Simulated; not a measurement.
The reference is a 16-atom supercell of AlP in the zinc blende structure (space group F-43m, No. 216; a = 5.4786 Å) at its relaxed geometry.

Computed with r2SCAN, no spin-orbit coupling.

One neutral defect a cell, atoms relaxed at fixed cell.

One change was made to it. Results:

| quantity | base | after |
|---|---|---|
| largest displacement of a host atom from its site in the perfect cell | – | 0.06 Å |
| pressure | 0.0 GPa | -0.6 GPa |

### Question
Which of these changes matches the shifts?
A) Sb on a P site
B) Al on a P site (antisite)
C) Al vacancy

### Answer
C, Al vacancy. For comparison, the pressure in the other runs: Al on a P site (antisite) gives 3.0 GPa; Sb on a P site gives 4.4 GPa.

Other magnetic orders, which the real material may have, were not ruled out. In so small a cell the defect repeats every few ångströms: this is an ordered compound, not a dilute defect. The mesh was chosen for an insulator and is coarse for the gapless case. Seeded moments were not kept for Sb on a P site.
